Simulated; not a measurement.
Consider CsPbBr₃ in the cubic perovskite structure (space group Pm-3m, No. 221; a = 6.003 Å).

(Cell as relaxed with PBE.)

Levels (PAW): PBE (420 eV, no spin-orbit coupling); r2SCAN (500 eV, no spin-orbit coupling).

Each level relaxes its own structure.

| base | PBE | r2SCAN |
|---|---|---|
| volume per atom | 43.26 Å³ | 41.87 Å³ |
| lattice parameter a | 600.3 pm | 593.8 pm |
| band gap | 1.78 eV | 2.03 eV |

Now apply this change: cell and atoms relaxed at a pressure of 30 GPa.

| quantity | PBE | r2SCAN |
|---|---|---|
| shortest interatomic distance | 253.7 pm | 253.6 pm |
| band gap | zero | zero |

The two agree on the band gap. Neither level is exact; r2SCAN is the comparison here, not a measurement.

The mesh was chosen for an insulator and is coarse for the gapless case. With Pb present, leaving out spin-orbit coupling can change the band edges. Load acts through the strain it causes; cell and atoms are relaxed under it. Stability against distortions was not tested. No other phases were tried under pressure. All final runs are without spin polarisation. Many cubic perovskites are stable only at high temperature; tilts and polar distortions were not tested. This is not the structure that CsPbBr3 has at room temperature and ambient pressure. The zero or small gap of CsPbBr3 under pressure 30 GPa can change with the level of theory.
